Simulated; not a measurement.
Start from CsBr in the CsCl type structure (space group Pm-3m, No. 221; a = 4.3890 Å). Axes: x, y, z lie along the cube axes.

All numbers come from plane-wave PAW DFT at the PBE level (unnamed code 420 eV), no SOC.

Strains are applied to the cell and any free atomic positions relax; under biaxial strain the out-of-plane vector relaxes too.

One change was made to it. Results:

| quantity | base | after |
|---|---|---|
| electron mass | 0.32 mₑ (at Γ) | 0.33 mₑ (at Γ) |
| pressure | 0.01 GPa | -0.44 GPa |
| energy relative to the base (free energy F) | 0 meV/atom | +2.5 meV/atom |
| smallest direct gap | 4.28 eV | 4.14 eV |

### Question
Which of these changes matches the shifts?
(A) biaxial strain +2.07 %, plane normal [001], relaxed out of plane
(B) uniaxial strain ε_xx = +1.63 %
(C) isotropic strain +1.36 %
(D) biaxial strain +1.34 %, plane normal [110], relaxed out of plane
(E) tensor shear ε_xz = −0.79 %

### Answer
C, isotropic strain +1.36 %. For comparison, the smallest direct gap in the other runs: uniaxial strain ε_xx = +1.63 % gives 4.20 eV; biaxial strain +2.07 %, plane normal [001], relaxed out of plane gives 4.09 eV; tensor shear ε_xz = −0.79 % gives 4.28 eV; biaxial strain +1.34 %, plane normal [110], relaxed out of plane gives 4.21 eV.

Effective masses come from finite differences of ±0.01 Å⁻¹. Whether these cells are dynamically stable was not tested.
